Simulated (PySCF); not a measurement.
PySCF 2.14.0, CCSD (frozen core)/cc-pvdz: Al2(mu-NH2)2(F)4 ([NH2][Al]([F])[F].[NH2][Al]([F])[F]), 12 atoms. The geometry is a generated start, not checked to be a minimum at this level.

```json
{
  "task": "ccsd",
  "basis": "cc-pvdz",
  "two_electron_scheme": "exact four-centre integrals",
  "frozen_core": "true",
  "mf.init_guess": "minao (default)",
  "mf.DIIS": "CDIIS (default)",
  "mf.diis_space": "8 (default)",
  "mf.conv_tol": "1e-09 (default)",
  "basis functions (reference run)": "140"
}
```

On 4 threads, 1 BLAS thread. Build: conda-forge: OpenMP (GNU), OpenBLAS with its own threads, libcint, Libxc. Single runs; times are not shown.

Values of mol.max_memory tried: 8000 MB, 4000 MB, 2000 MB, 1000 MB, 500 MB, 300 MB, 200 MB.

Which of these memory settings still run, and by which path?

It runs down to 200 MB, the lowest tried, with the same result. At 8000 MB: SCF integrals in memory, transformation in memory. From 2000 MB down: SCF integrals in memory, transformation through a file. From 500 MB down: direct SCF, transformation through a file.

| mol.max_memory | path | peak memory |
|---|---|---|
| 8000 MB | SCF integrals in memory, transformation in memory | 2.0 GiB |
| 4000 MB | SCF integrals in memory, transformation in memory | 2.0 GiB |
| 2000 MB | SCF integrals in memory, transformation through a file | 1.9 GiB |
| 1000 MB | SCF integrals in memory, transformation through a file | 1.9 GiB |
| 500 MB | direct SCF, transformation through a file | 1.6 GiB |
| 300 MB | direct SCF, transformation through a file | 1.6 GiB |
| 200 MB | direct SCF, transformation through a file | 1.6 GiB |

Peak memory is the kernel's count for the largest process, libraries included and scratch files not. The peak passes the setting at 2000 MB, 1000 MB, 500 MB, 300 MB, 200 MB: it is no hard cap.
